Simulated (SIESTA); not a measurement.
Short convergence ladders for the (110) slab of Fe (cut from a parent of space group no. 229; 3 atoms in the cell)

```
Fe
1.0
    2.47804     0.00000     0.00000
   -3.30405     2.33631     0.00000
    0.00000     0.00000    18.04659
Fe
3
Direct
  0.00000   0.75000   0.38788
  0.00000   0.25000   0.50000
  0.00000   0.75000   0.61211
```
Moments meant for the start (each program seeds them in its own way; μB, in the order of the atoms Fe Fe Fe): 4.0 4.0 4.0.

Base method: GGA PBE, numerical atomic orbitals DZP, PseudoDojo PBE standard norm-conserving potentials (rewritten from UPF to PSML) (SIESTA).

Base settings: XC.functional = GGA; XC.authors = PBE; potentials = PseudoDojo PBE standard; PAO.BasisSize = DZP; PAO.EnergyShift = 0.01 Ry; MeshCutoff = 300 Ry; kgrid.MonkhorstPack = 10 10 1; OccupationFunction = MP; OccupationMPOrder = 0; ElectronicTemperature = 0.1 eV.

Core times come from one kind of shared machine, to one figure; runs under 30 s give none.

**The vacuum**

The k-mesh stays at the base's, so the ladder's end is converged at best in this setting alone.

Only quantities that move along the ladder and can be compared are tabulated; forces are left out, as grid noise moves with the cell.

```tsv
vacuum between outermost atoms (Å)	free energy less the last step's (meV/atom)	net moment (μB/atom)	core time / last (rough)
3.0	-349.63	2.693	1
5.0	-26.77	2.677	1
7.0	0.07	2.677	0.7
10.0	0.04	2.677	1
14.0	0.07	2.677	1
30.0	0.00	2.677	1
```

Smallest vacuum between outermost atoms (Å) that holds the net moment within 0.01 μB/atom of the last step, with all finer ones: 5.0; the step before is off by 0.016 μB/atom.

Smallest vacuum between outermost atoms (Å) that holds the free energy within 2 meV/atom of the last step, with all finer ones: 7.0; the step before is off by 27 meV/atom.

**The cutoff of the real-space grid**

The k-mesh stays at the base's, so the ladder's end is converged at best in this setting alone.

Only quantities that move along the ladder and can be compared are tabulated.

```tsv
MeshCutoff	free energy less the last step's (meV/atom)	core time / last (rough)
150 Ry (186 Ry used)	-9.57	0.3
180 Ry (194 Ry used)	-7.64	0.3
210 Ry (267 Ry used)	-2.88	0.5
300 Ry (437 Ry used)	-0.38	0.8
360 Ry (405 Ry used)	-0.76	0.4
600 Ry (720 Ry used)	0.00	1
```

Coarsest MeshCutoff that holds the free energy within 5 meV/atom of the last step, with all finer ones: 210 Ry (267 Ry used); the step before is off by 7.6 meV/atom.

On the base run: the starting cell has typed, rounded lattice constants, without a prior relaxation at this level. The slab is cut from that crystal, and its faces are unrelaxed. Its lattice was rescaled by up to half a per cent. The magnetic order is the one reached from the typed start; others were not searched systematically. Values carry the incompleteness of an atom-centred basis.
